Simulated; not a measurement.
Registries of Ti-slab on hBN (the planes next to the gap being B/N below and Ti above; layers strained to one cell); energies are over the lowest registry tried, which need not be among these:

A. parallel, no shift, started at 2.1 Å
B. antiparallel, shifted by (1/3,2/3), started at 3.1 Å
C. parallel, no shift, started at 3.1 Å

Level of theory: PBE+D3(BJ) (plane waves to 420 eV, PAW). Spin–orbit coupling is left out; the runs are not spin-polarised. A dipole correction is on. The atoms were relaxed in a fixed cell: A and B ended in close contact, while C stopped with a wide gap between the layers.

**Question.** Order them by energy over the lowest registry, lowest first.

**Answer.** B (0.0 meV/Å²), A (16.1 meV/Å²), C (48.0 meV/Å²). A and C share one registry, so the difference between them comes from the spacing at which the relaxation ended, not from the registry.
